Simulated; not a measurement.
An input (PBE, PAW, 420 eV (scalar-relativistic without spin-orbit coupling)):

Input:
```yaml
crystal:
  lattice:
    - [2.8981032912, 0, 0]
    - [0, 2.8981032912, 0]
    - [0, 0, 3.6270038283]
  atoms:
    - { symbol: Cu, position: [0, 0, 0] }
    - { symbol: Au, position: [0.5, 0.5, 0.5] }
basis: { ecutwfc: 420, ecutrho_ratio: 4, xc_grid: 2, fft_grid_basis: typed }
kpoints: { mp_grid: { grid: [20, 20, 16] } }
hamiltonian:
  xc: pbe
  dispersion: none
  pseudopotentials: { kind: paw }
scf: { occupations: { method: fermi_dirac, width: 0.1 } }
relax: { f_tol: 0.005, max_steps: 50, cell: { stress_tol: 0.01, fix: [a, b, gamma] } }
output: { forces: true, stress: true }
checkpoint: { write: state.ck, write_every: 1000 }
```

Question: Which symmetry and how many k-points will the program report, and about how many plane waves at Γ?

Answer: Space group P4/mmm (ITA 123) with 16 operations, k-points 594 of 6400, and 593 plane waves at Γ.

Question: And the final pressure?

Answer: -0.26 GPa (compression positive).

The cells carry an imposed strain or load. Whether these cells are dynamically stable was not tested. All final runs are without spin polarisation. The cell was made from CuAu (space group P4/mmm, No. 123) by this change: biaxial strain +1.00 %, plane normal [001], relaxed out of plane.
